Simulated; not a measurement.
# Brucite Mg(OH)₂ (model structure): properties by level of theory

```json
[
 {"level (code)": "PBE", "lattice constant a (Å)": "3.191", "c axis length (Å)": "4.832"},
 {"level (code)": "PBE-D3(BJ)", "lattice constant a (Å)": "3.159", "c axis length (Å)": "4.609"},
 {"level (code)": "PBE-D4", "lattice constant a (Å)": "3.167", "c axis length (Å)": "4.673"},
 {"level (code)": "r²SCAN+rVV10", "lattice constant a (Å)": "3.134", "c axis length (Å)": "4.611"}
]
```

Caveats: a distance lies near a switch of the dispersion term, which can move the cell (PBE-D4). The program's density-functional and Hartree–Fock values are scalar-relativistic unless marked +SOC, with PAW data made under PBE.

Static lattice: no zero-point or thermal effects.

A model structure was made by putting elements into a prototype or built by hand; here it ended with the formula and space group of a phase in our tables.

The program is a first-principles code.
